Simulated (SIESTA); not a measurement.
**Several settings converged on MnAs (P3m1, 4 atoms in the cell)**

```xyz
4
Lattice="1.8656 -3.2313 0.0000 1.8656 3.2313 0.0000 0.0000 0.0000 5.7171" Properties=species:S:1:pos:R:3 pbc="T T T"
Mn     0.0000     0.0000     2.9086
Mn     0.0000     0.0000     0.0000
As     1.8656     1.0771     1.4293
As     1.8656    -1.0771     4.2878
```
Moments meant for the start (each program seeds them in its own way; μB, in the order of the atoms Mn Mn As As): 3.5 3.5 0.0 0.0.

Base method: GGA PBE, numerical atomic orbitals DZP, PseudoDojo PBE standard norm-conserving potentials (rewritten from UPF to PSML) run with SIESTA.

Base settings: XC.functional = GGA; XC.authors = PBE; potentials = PseudoDojo PBE standard; PAO.BasisSize = DZP; PAO.EnergyShift = 0.005 Ry; MeshCutoff = 300 Ry; kgrid.MonkhorstPack = 5 5 3; OccupationFunction = FD; ElectronicTemperature = 100 meV; Spin = polarized.

Core times come from one kind of shared machine, to one figure; runs under 30 s give none.

**Shifted k-point meshes**

Only quantities that move along the ladder and can be compared are tabulated.

| kgrid.MonkhorstPack | free energy less the last step's (meV/atom) | pressure (GPa) | largest difference of a force vector from the last step's (eV/Å) | net moment (μB/atom) |
|---|---|---|---|---|
| 2 2 1 shifted by 0.5 0.5 0.5 | 73.35 | 0.66 | 0.576 | 1.662 |
| 3 3 2 shifted by 0.5 0.5 0.5 | 18.24 | -4.37 | 0.154 | 1.530 |
| 4 4 3 shifted by 0.5 0.5 0.5 | -5.72 | -1.51 | 0.022 | 1.674 |
| 6 6 4 shifted by 0.5 0.5 0.5 | -2.00 | -2.25 | 0.014 | 1.639 |
| 13 13 8 shifted by 0.5 0.5 0.5 | 0.00 | -1.99 | 0.000 | 1.649 |

Coarsest kgrid.MonkhorstPack that holds the free energy within 5 meV/atom of the last step, with all finer ones: 6 6 4 shifted by 0.5 0.5 0.5; the step before is off by 5.7 meV/atom.

Coarsest kgrid.MonkhorstPack that holds the net moment within 0.05 μB/atom of the last step, with all finer ones: 4 4 3 shifted by 0.5 0.5 0.5; the step before is off by 0.12 μB/atom.

Coarsest kgrid.MonkhorstPack that holds the forces within 0.02 eV/Å: not settled: the last two steps still differ by 0.014 eV/Å, over half the tolerance, so the ladder does not show it.

**The k-point mesh at a smearing width of 0.3 eV**

In this ladder: ElectronicTemperature = 300 meV.

Only quantities that move along the ladder and can be compared are tabulated.

At this width the net moment ends at 1.562 μB/atom on the densest mesh, slightly below the 1.649 μB/atom of the densest shifted mesh at 100 meV.

| kgrid.MonkhorstPack | free energy less the last step's (meV/atom) | pressure (GPa) | largest difference of a force vector from the last step's (eV/Å) | net moment (μB/atom) | core time / last (rough) |
|---|---|---|---|---|---|
| 4 4 2 | 2.58 | -3.49 | 0.021 | 1.528 | 0.1 |
| 5 5 3 | 1.53 | -2.73 | 0.001 | 1.574 | 0.1 |
| 11 11 7 | 0.01 | -2.93 | 0.000 | 1.562 | 0.4 |
| 14 14 8 | 0.00 | -2.92 | 0.000 | 1.562 | 1 |

Coarsest kgrid.MonkhorstPack that holds the free energy within 0.5 meV/atom of the last step, with all finer ones: 11 11 7, at about 0.4 of the last step's time; the step before is off by 1.5 meV/atom.

Coarsest kgrid.MonkhorstPack that holds the pressure within 0.5 GPa of the last step, with all finer ones: 5 5 3, at about 0.1 of the last step's time; the step before is off by 0.56 GPa.

Coarsest kgrid.MonkhorstPack that holds the net moment within 0.01 μB/atom of the last step, with all finer ones: 11 11 7, at about 0.4 of the last step's time; the step before is off by 0.011 μB/atom.

On the base run: the starting cell has typed, rounded lattice constants, without a prior relaxation at this level. Its lattice was rescaled by up to half a per cent. One atom was moved a little off its site on purpose. The magnetic order is the one reached from the typed start; others were not searched systematically. Values carry the incompleteness of an atom-centred basis. Without a gap this mesh is coarse (it stands for a supercell whose shortest vector is 17 Å).
